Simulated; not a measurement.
The starting structures come from a database of crystals and need not be the phases stable at ambient conditions.

By LDA and PBEsol, the system below comes out a metal.

Here is the system:

```xyz
1
Lattice="2.7561 0.0000 0.0000 -0.9187 2.5985 0.0000 0.9187 1.2992 2.2503" Properties=species:S:1:pos:R:3 pbc="T T T"
Al     0.0000     0.0000     0.0000
```

Space group of this cell: Im-3m, bcc (W type). The cell is taken as given; by PBEsol its mean pressure is 2.1 GPa.

The current runs along the normal of the first two printed vectors, the (110) plane. All runs by the program, plane waves and PAW, without spin-orbit coupling; the base is PBEsol.

```csv
run,mean pressure (GPa),"G/A, both spins (10¹⁵ S/m²)"
base,2.1,1.71
all lengths scaled by 0.98,7.9,1.72
all lengths scaled by 1.02,-2.1,…
lda in place of pbesol,0.4,1.74
"lengths across the current scaled by 0.98, ions clamped",5.8,1.74
"lengths across the current scaled by 1.02, ions clamped",-0.8,…
"lengths along the current scaled by 0.97, ions clamped",4.9,1.69
"lengths along the current scaled by 1.03, ions clamped",-0.1,1.72
```

Complete the blanks.


- all lengths scaled by 1.02, G/A, both spins (10¹⁵ S/m²): 1.68
- lengths across the current scaled by 1.02, ions clamped, G/A, both spins (10¹⁵ S/m²): 1.68
